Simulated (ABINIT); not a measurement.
**Predicting one run from its neighbours: the energy against the cutoff, TiB2 (P6mm, 3 atoms in the cell)**

```xyz
3
Lattice="1.5074 -2.6109 0.0000 1.5074 2.6109 0.0000 0.0000 0.0000 3.2138" Properties=species:S:1:pos:R:3 pbc="T T T"
Ti     0.0000     0.0000     0.0500
B      1.5074     0.8703     1.6069
B      1.5074    -0.8703     1.6069
```

Method: PBE, norm-conserving pseudopotentials (PseudoDojo nc-sr-05 PBE standard) (plane waves; ABINIT 10.0.3).

Base settings: pseudos = [Ti.upf, B.upf]; ecut = 42 Ha; occopt = 3; tsmear = 0.1 eV; ngkpt = 5 5 4; nshiftk = 1; shiftk = 0 0 0; potentials = PseudoDojo nc-sr-05 PBE standard; nband = 14; kptopt = 1.

The last step of the ladder, which sets the zero, is ecut = 101 Ha.

The starting cell has typed, rounded lattice constants, without a prior relaxation at this level. Its lattice was rescaled by up to half a per cent. One atom was moved a little off its site on purpose. Spin polarisation is off. Without a gap this mesh is coarse (it stands for a supercell whose shortest vector is 13 Å).

An empirical form for the window shown: the miss falls exponentially with the largest wave vector, which goes as √cutoff: ln(ΔF) = a + b·√cutoff.

| ecut | √cutoff (√Ha) | F less the last step's (meV/atom) | ln of it |
|---|---|---|---|
| 19 Ha | 4.359 | 1137.14 | 7.036 |
| 21 Ha | 4.583 | ? | ? |
| 23 Ha | 4.796 | 395.19 | 5.979 |
| 25 Ha | 5.000 | 212.40 | 5.358 |
| 29 Ha | 5.385 | 49.66 | 3.905 |

Fit the line to the 4 rows given and predict the withheld one.

Means: x̄ = 4.8850, ȳ = 5.5695. Σ(x − x̄)(y − ȳ) = -1.664 and Σ(x − x̄)² = 0.5478, so b = -3.038 and a = ȳ − b·x̄ = 20.410; ΔF halves for each 0.23 in √cutoff. The largest residual of the fitted rows is 0.15. At x = 4.583 the line gives 6.487, that is 657 meV/atom. The run gave 702.37 meV/atom, a miss of 45.37 meV/atom (6 %). The table is a window of a longer ladder. The rows were chosen because the form fits them, the withheld one included, so this shows the method and is no test of the form.

Left out of this page: 10 runs of the series outside the window shown, repeating another row's setting, or not comparable.
